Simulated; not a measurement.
The parent structure is MoSe$_{2}$ in the 2H-MoS2 type structure (space group P6_3/mmc, No. 194; a = 3.305 Å, c = 13.096 Å; layered, stacked along the Cartesian z axis).

The other end (x = 1) is MoS₂ (space group P6_3/mmc, No. 194; layered, stacked along the Cartesian z axis): 18.07 Å³/atom, gap 1.01 eV.

All numbers come from r2SCAN+rVV10 (PAW; 500 eV plane waves; without spin-orbit coupling).

S replaces a fraction x of Se; each row is one arrangement (x, atoms in the cell, starting space group or random), fully relaxed.

One change was made to it. Results:

```json
[
 {"quantity": "band gap", "base": "0.98 eV", "after": "0.87 eV"},
 {"quantity": "valence-band top at Γ (three highest levels, from the VBM)", "base": "0.00, -0.98, -1.03 eV", "after": "0.00, -0.99, -1.01 eV"},
 {"quantity": "deviation of the volume from the linear (Vegard-type) interpolation", "base": "–", "after": "0.0 %"}
]
```

**Question.** What was done to the base?
A) x(S) = 0.25, 12 atoms, Pmm2
B) x(S) = 0.375, 12 atoms, P3m1 (arrangement A)
C) x(S) = 0.375, 12 atoms, P3m1 (arrangement B)

**Answer.** A, x(S) = 0.25, 12 atoms, Pmm2. For comparison, the band gap in the other runs: x(S) = 0.375, 12 atoms, P3m1 (arrangement A) gives 0.50 eV; x(S) = 0.375, 12 atoms, P3m1 (arrangement B) gives 0.65 eV.

These are small ordered cells, not random alloys; other orderings at the same x differ. No phonon test of stability was made.
